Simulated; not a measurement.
By hand: formation energy of FeCo (CsCl type, Pm-3m) from the elements

We look at the formation energy of FeCo (CsCl type, Pm-3m) from the elements. Reaction: Co (hcp) + Fe (bcc) → FeCo (CsCl type). A negative value means that the right-hand side lies lower. The value is per atom of the solid.

FeCo (CsCl type, Pm-3m), 2 atoms in the cell; spin state with PBE: parallel moments, net moment 4.5 μB a cell. Conventional cell: a = 2.8443 Å, b = 2.8443 Å, c = 2.8443 Å, α = 90.00°, β = 90.00°, γ = 90.00°.

Co (hcp, P6₃/mmc), 2 atoms in the cell; spin state with PBE: parallel moments, net moment 3.2 μB a cell.

Fe (bcc, Im-3m), 1 atom in the cell; spin state with PBE: net moment 2.2 μB a cell.

Setting: static, neutral cells (PAW) whose structures rest at the PBE level. The program runs with its default PAW set. Other levels take these structures. The lattices are those relaxed with PBE, so at other levels the solids can be strained, which adds to the spread. A dispersion term (D3(BJ), or D4 for r2SCAN) was computed beside these levels and is taken off wherever the name lacks it. Spin states are those reached from the starting moments, not proven ground states. Where moments are parallel, another order may lie lower. The state moves with the level: Co (hcp) has a net moment of 3.5 μB with r2SCAN and 3.2 μB with PBE; Fe (bcc) has a net moment of 2.6 μB with r2SCAN and 2.2 μB with PBE. The state moves with the level: Co (hcp) has a net moment of 3.5 μB with r2SCAN+D4 and 3.2 μB with PBE; Fe (bcc) has a net moment of 2.6 μB with r2SCAN+D4 and 2.2 μB with PBE.

Total energies of the cells in eV, at zero smearing width. They compare only within one column; the weights balance every element.

```tsv
cell	atoms	weight	r2SCAN	r2SCAN+D4
FeCo (CsCl type)	2	+2	-9617.88580	-9618.14273
Co (hcp)	2	−1	-10263.04574	-10263.33728
Fe (bcc)	1	−2	-4485.88384	-4486.00367
```

r2SCAN: 2 × (-9617.88580) − (-10263.04574) − 2 × (-4485.88384) = -0.958 eV; dividing by 4 atoms gives -0.24 eV/atom.

r2SCAN+D4: 2 × (-9618.14273) − (-10263.33728) − 2 × (-4486.00367) = -0.941 eV; dividing by 4 atoms gives -0.24 eV/atom.

What follows from the r2SCAN value: A formula unit of FeCo has 2 atoms, so it forms with -0.2395 × 2 = -0.479 eV, or -46.2 kJ/mol at 96.485 kJ/mol per eV.
